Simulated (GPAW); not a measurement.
# A self-consistent single point of Co (Fm-3m, 1 atom in the cell) with GPAW

Method of the run: LDA (Perdew-Wang 92), GPAW PAW datasets LDA (gpaw-data 1.0.1) (plane waves; GPAW).

This input was run:

```python
from ase import Atoms
from ase.units import GPa
from gpaw import GPAW, PW, FermiDirac

atoms = Atoms(['Co'],
              cell=[[0.000000, 1.739967, 1.739967],
                    [1.739967, 0.000000, 1.739967],
                    [1.739967, 1.739967, 0.000000]],
              scaled_positions=[[0.000000, 0.000000, 0.000000]],
              pbc=True)

atoms.set_initial_magnetic_moments([3.0])

calc = GPAW(spinpol=True,
            mode=PW(800),
            xc='LDA',
            kpts=(13, 13, 13),
            occupations=FermiDirac(0.1),
            nbands=-5,
            convergence={'forces': 0.001},
            symmetry={'symmorphic': False, 'tolerance': 0.0005},
            maxiter=120)

atoms.calc = calc

energy = atoms.get_potential_energy()
print('Energy (eV):', round(energy, 6))
forces = atoms.get_forces()
print('Forces (eV/Ang):')
print(forces.round(5))
stress = atoms.get_stress()
print('Stress (GPa, Voigt):', (stress / GPa).round(4))
```

Output, abridged:

```
Input parameters:
  convergence: {forces: 0.001}
  kpts: [13 13 13]
  maxiter: 120
  mode: {ecut: 800.0,
         name: pw}
  nbands: -5
  occupations: {fixmagmom: False,
                name: fermi-dirac,
                width: 0.1}
  spinpol: True
  symmetry: {symmorphic: False,
             tolerance: 0.0005}

species:
  Co:
    name: Cobalt
    Z: 27.0
    valence: 9
    core: 18
    charge: 0.0
    file: Co.LDA.gz

    # Using partial waves for Co as LCAO basis

Reference energy: -37838.266704  # eV

Spin-polarized calculation.
Initial magnetic moment: 3.000000

Convergence criteria:
 Maximum [total energy] change in last 3 cyles: 0.0005 eV / valence electron
 Maximum integral of absolute [dens]ity change: 0.0001 electrons / valence electron
 Maximum integral of absolute [eigenst]ate change: 4e-08 eV^2 / valence electron
 Maximum change in the atomic [forces] across last 2 cycles: 0.001 eV/Ang OR
Maximum error relative to the maximum force is below inf
 Maximum number of scf [iter]ations: 120

Symmetries present (total): 48
Symmetries with fractional translations: 0
2197 k-points: 13 x 13 x 13 Monkhorst-Pack grid
84 k-points in the irreducible part of the Brillouin zone
       k-points in crystal coordinates                weights
   0:     0.00000000    0.00000000    0.00000000          1/2197
   1:     0.07692308    0.07692308    0.00000000          6/2197
   2:     0.07692308    0.07692308    0.07692308          8/2197
   [... 7 lines left out ...]
          ...
  83:     0.46153846    0.46153846    0.46153846          8/2197

Wave functions: Plane wave expansion
  Cutoff energy: 800.000 eV
  Number of coefficients (min, max): 528, 556
  Pulay-stress correction: 0.000000 eV/Ang^3 (de/decut=0.000000)

Occupation numbers: Fermi-Dirac:
  width: 0.1000  # eV

Eigensolver

Densities:
  Coarse grid: 18*18*18 grid
  Fine grid: 36*36*36 grid
  Total Charge: 0.000000

Density mixing:
  Method: difference
  Backend: pulay
  Linear mixing parameter: 0.05
  old densities: 5
  Damping of long wavelength oscillations: 50

Hamiltonian:
  XC and Coulomb potentials evaluated on a 36*36*36 grid
  External potential:
    NoExternalPotential

Number of atoms: 1
Number of atomic orbitals: 9
Number of bands in calculation: 11
Number of valence electrons: 9
Bands to converge: occupied

Density initialized from atomic densities
  9 bands from LCAO basis set
  2 bands from random numbers

Atomic positions and initial magnetic moments

Positions:
   0 Co     0.000000    0.000000    0.000000    ( 0.0000,  0.0000,  3.0000)

Unit cell:
           periodic     x           y           z      points  spacing
  1. axis:    yes    0.000000    1.739967    1.739967    18     0.1116
  2. axis:    yes    1.739967    0.000000    1.739967    18     0.1116
  3. axis:    yes    1.739967    1.739967    0.000000    18     0.1116

  Lengths:   2.460685   2.460685   2.460685
  Angles:   60.000000  60.000000  60.000000

Effective grid spacing dv^(1/3) = 0.1218

     iter     time        total  log10-change:         magmom
                         energy   eigst   dens  force
iter:   1 --:--:--    -9.126363                          +3.0042
iter:   2 --:--:--    -9.347502   -1.16  -1.64           +2.2223
iter:   3 --:--:--    -9.387611   -2.14  -1.72           +1.5937
iter:   4 --:--:--    -9.392414   -3.08  -1.98           +1.6186
iter:   5 --:--:--    -9.399762   -2.57  -2.04           +1.6088
iter:   6 --:--:--    -9.399374   -3.65  -2.74           +1.5980
iter:   7 --:--:--    -9.399318c  -4.64  -3.14           +1.5964
iter:   8 --:--:--    -9.399351c  -4.91  -3.17           +1.5957
iter:   9 --:--:--    -9.399352c  -5.90  -4.34c          +1.5958
iter:  10 --:--:--    -9.399354c  -6.38  -4.32c          +1.5958
iter:  11 --:--:--    -9.399353c  -7.13  -4.54c          +1.5957
iter:  12 --:--:--    -9.399352c  -7.78c -4.57c          +1.5957
iter:  13 --:--:--    -9.399352c  -8.30c -5.36c -22.49c   +1.5957

Converged after 13 iterations.

Dipole moment: (0.000000, 0.000000, 0.000000) |e|*Ang

Total magnetic moment: (0.000000, 0.000000, 1.595718)
Local magnetic moments:
   0 Co ( 0.000000,  0.000000,  1.628870)

Energy contributions relative to reference atoms: (reference = -37838.266704)

Kinetic:         +9.589583
Potential:       -7.754881
External:        +0.000000
XC:             -11.153695
Entropy (-ST):   -0.037032
Local:           -0.061843
SIC:             +0.000000
--------------------------
Free energy:     -9.417868
Extrapolated:    -9.399352

Spin contamination: 0.044540 electrons
Showing only first 2 kpts
                      Up                     Down
 Kpt  Band  Eigenvalues  Occupancy  Eigenvalues  Occupancy
  0     2      8.02123    1.00000      9.50565    0.99999
  0     3      8.02123    1.00000      9.50565    0.99999
  0     4      9.21711    1.00000     10.94407    0.06240
  0     5      9.21711    1.00000     10.94407    0.06240

  1     2      8.12391    1.00000      9.61445    0.99997
  1     3      8.12391    1.00000      9.61445    0.99997
  1     4      9.09634    1.00000     10.80436    0.21204
  1     5      9.26415    1.00000     10.99539    0.03831

Fermi level: 10.67309

No gap
No difference between direct/indirect transitions
Energy (eV): -9.399352

Forces in eV/Ang:
  0 Co    0.00000    0.00000    0.00000

Stress tensor:
     0.058763     0.000000     0.000000
     0.000000     0.058763    -0.000000
     0.000000    -0.000000     0.058763
Stress (GPa, Voigt): [ 9.4149  9.4149  9.4149 -0.      0.      0.    ]
```

The run converged in 13 iterations. GPAW prints stress with tension positive.

The starting cell comes from a database of computed structures (which also holds hypothetical and non-ambient phases and stackings), without a prior relaxation at this level. Its lattice was rescaled by a random factor within 2.5 % of one. With one magnetic atom in the cell only a parallel order is possible. With a pressure of about -9 GPa the cell is away from its equilibrium volume at this level.

Cost on one core of a shared machine: roughly 40 s.
